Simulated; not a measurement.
# What Te → O does to TiTe2

The reference is TiTe2 in the CdI2 type structure (space group P-3m1, No. 164; a = 3.6973 Å, c = 6.3840 Å; layered, stacked along the Cartesian z axis).

The change: O takes the place of Te on all its sites; the structure is relaxed again.

Calculations: PBE-D3(BJ), PAW, 420 eV (spin-orbit coupling left out). Settings: 13×13×7 k-points, 0.05 eV Fermi–Dirac smearing, for the changed cell.

The volume per atom drops by 13.62 Å³ (25.19 Å³ → 11.57 Å³) and the density falls by 2.84 g/cm³, from 6.66 g/cm³ to 3.82 g/cm³. The c/a ratio drops by 0.202, from 1.727 to 1.525 and the space group remains P-3m1 (No. 164). The shortest interatomic distance drops by 0.778 Å to 1.970 Å and the band gap changes from zero to 2.51 eV. The gap character goes from absent to indirect, K–Γ (68 % along) → A.

Final structure:

```yaml
crystal:
  lattice:
    - [2.97372, 0.00000, 0.00000]
    - [-1.48686, 2.57531, 0.00000]
    - [0.00000, 0.00000, 4.53393]
  atoms:
    - { symbol: Ti, position: [0.00000, 0.00000, 0.00000] }
    - { symbol: O, position: [0.33333, 0.66667, 0.21317] }
    - { symbol: O, position: [0.66667, 0.33333, 0.78683] }
```

Cost of the whole job for the changed cell (relaxation, final SCF and bands): around 50 core-seconds (rough).

No phonon test of stability was made. As relaxed here, TiO2 is a hypothetical phase, not in the database extracts checked. The final runs are not spin-polarised.
